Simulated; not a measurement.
The parent structure is Rh in the fcc (Cu type) structure (space group Fm-3m, No. 225; a = 3.8015 Å; relaxed with 0.1 eV smearing). Axes: x, y, z lie along the cube axes.

Calculations: r2SCAN (PAW; 500 eV plane waves; no spin-orbit coupling).

Strains are applied to the cell and any free atomic positions relax; under biaxial strain the out-of-plane vector relaxes too.

One change was made to it. Results:

```tsv
quantity	base	after
energy relative to the base (free energy F)	0 meV/atom	+17 meV/atom
```

**Question.** Which of these changes matches the shift in energy?
A) biaxial strain −3.00 %, plane normal [001], relaxed out of plane
B) biaxial strain −2.50 %, plane normal [001], relaxed out of plane
C) biaxial strain −2.00 %, plane normal [001], relaxed out of plane

**Answer.** C, biaxial strain −2.00 %, plane normal [001], relaxed out of plane. The shortest interatomic distance, which lies in the strained plane, falls from 2.688 Å to 2.634 Å. For comparison, the energy relative to the base in the other runs: biaxial strain −3.00 %, plane normal [001], relaxed out of plane gives +40 meV/atom; biaxial strain −2.50 %, plane normal [001], relaxed out of plane gives +27 meV/atom.

No phonon test of stability was made. All final runs are without spin polarisation.
